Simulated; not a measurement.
## Na2S, response to strain

Start from Na₂S in the anti-fluorite structure (space group Fm-3m, No. 225).

Na2S is taken in the cubic space group Fm-3m (No. 225), the anti-fluorite structure, Pearson symbol cF12. Lattice parameters: a = 6.5679 Å, b = 6.5679 Å, c = 6.5679 Å, α = 90.00°, β = 90.00°, γ = 90.00°. Na on 8c is coordinated by 4 S at 2.844 Å (tetrahedral). S on 4a is coordinated by 8 Na at 2.844 Å (cubic). (Neighbours: up to the widest gap in distance over summed covalent radii, below 1.35, at either atom; cation-cation and far metal-metal contacts left out.)
(The calculation used a cell of 3 atoms; values per cell refer to that cell.)

Strains are applied to the cell and any free atomic positions relax.

Method: PBE/PAW, no spin-orbit coupling.

| isotropic strain (%) | band gap (eV) |
|---|---|
| -3 | 2.76 |
| -2.5 | ? |
| -2 | 2.65 |
| -1.5 | 2.60 |
| -1 | 2.55 |
| -0.5 | 2.50 |
| 0 | 2.45 |
| 1 | 2.35 |
| 3 | 2.17 |

Question: Fit E_g = E₀ + Dε (ε in %) to the rows shown and predict the withheld row.

Answer: Least squares on the printed values gives E₀ = 2.45 eV, D = -98.2 meV per % of strain (largest residual 0.01 eV); this predicts 2.70 eV, and the run gives 2.70 eV, in agreement.

Stability against distortions was not tested.
